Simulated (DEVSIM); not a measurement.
abrupt In0.49Ga0.51P p-n junction

System: abrupt In0.49Ga0.51P p-n junction, at 300 K.

```csv
layer (left to right),material,thickness (μm),Nd (cm⁻³),Na (cm⁻³),τn (s),τp (s)
1,In0.49Ga0.51P,0.260,-,9e17,3.6e-9,3.6e-9
2,In0.49Ga0.51P,1.80,7.5e14,-,3.6e-9,3.6e-9
```

Left contact: ohmic. Right contact: ohmic. Voltage is applied to the left contact. Recombination: SRH at mid-gap, radiative. Mobility is μmin + (μ − μmin)/(1 + (N/Nref)^α).

The device is made up for the run: typed textbook-type constants, with dimensions and the other settings drawn at random. Values at 300 K.

```
parameter      In0.49Ga0.51P
-------------  -------------
gap (eV)                1.89
affinity (eV)              4
permittivity            11.8
Nc (cm⁻³)               9e17
Nv (cm⁻³)             1.3e19
μn (cm²/Vs)             1500
μp (cm²/Vs)               80
μn,min                   400
μp,min                    15
Nref,n                  2e16
Nref,p                1.5e17
αn                       0.7
αp                       0.8
B (cm³/s)              1e-10
```

Simulated with DEVSIM: 1D drift-diffusion, Boltzmann statistics, complete ionisation; no tunnelling, impact ionisation, image-force lowering or self-heating.

| Quantity | Result |
|---|---|
| Potential step across the device at zero bias | 1.638 V |
| Largest field in the device at zero bias | 53000 V/cm |
| Dark forward voltage at 1 A/cm² | 1.426 V |
| Dark forward voltage at 100 A/cm² | 1.622 V |

Dark forward current:

| V (V) | J (A/cm²) |
|---|---|
| 0.05 | 1.2e-13 |
| 0.15 | 1.2e-12 |
| 0.25 | 9.0e-12 |
| 0.35 | 6.5e-11 |
| 0.45 | 4.7e-10 |
| 0.50 | 1.3e-9 |
| 0.60 | 9.4e-9 |
| 0.70 | 7.0e-8 |
| 0.80 | 5.2e-7 |
| 0.90 | 4.0e-6 |
| 1.00 | 3.1e-5 |
| 1.10 | 0.00025 |
| 1.20 | 0.0023 |
| 1.30 | 0.028 |
| 1.40 | 0.48 |
| 1.45 | 1.9 |
| 1.55 | 21 |
| 1.65 | 180 |
| 1.75 | 1000 |
| 1.85 | 2300 |
